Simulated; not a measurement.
## Ge: response to strain and stress

Start from Ge in the diamond structure (space group Fd-3m, No. 227; a = 5.7001 Å). Axes: x, y, z lie along the cube axes.

Atoms relax in every strained cell; under biaxial strain the out-of-plane vector relaxes, under stress the whole cell.

Calculations: DFT with PBE-D3(BJ), PAW potentials and a 420 eV plane-wave cutoff, no spin-orbit coupling.

Candidates:
(a) biaxial strain −2.41 %, plane normal [001]
(b) biaxial strain +2.51 %, plane normal [111]
(c) isotropic strain +0.52 %

Notes on the quantities. energy relative to the base: free energy F.

**Question.** Order them by energy relative to the base, lowest first.

**Answer.** (c) isotropic strain +0.52 % (+1.1 meV/atom), (a) biaxial strain −2.41 %, plane normal [001] (+11 meV/atom), (b) biaxial strain +2.51 %, plane normal [111] (+13 meV/atom)

Without a gap, the k-mesh and 0.05 eV smearing of these runs leave anisotropic stresses uncertain by several tenths of a GPa, and small strain energies with them. Relaxations keep the symmetry of their start, so a distortion to a lower symmetry or another phase is not found. The base started in C2/m and relaxed to Fd-3m at this level.
